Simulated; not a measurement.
Take LaN in the rock salt structure (space group Fm-3m, No. 225; a = 5.3104 Å; a model cell) as the base. Axes: x, y, z lie along the cube axes.

Calculations: PBE (PAW; 420 eV plane waves; no spin-orbit coupling).

Before the change:

| Quantity | Value |
|---|---|
| Pressure | 0.0 GPa |
| Shortest interatomic distance | 2.655 Å |
| Band gap | zero |

The change: biaxial strain −2.55 %, plane normal [001], relaxed out of plane (Cartesian); in-plane vectors clamped, the third vector and the atoms free.

Problem. Predict the new pressure, shortest interatomic distance, energy relative to the base and band gap.

Solution. The pressure (mean of the normal stresses, compression positive) goes from zero to 4.4 GPa; the shortest interatomic distance falls by 0.0677 Å to 2.588 Å; the energy grows by 19 meV/atom; the band gap remains zero.

Stability against distortions was not tested. The base started in P3_121 and relaxed to Fm-3m at this level. The final runs are not spin-polarised. The zero or small gap of LaN can change with the level of theory.
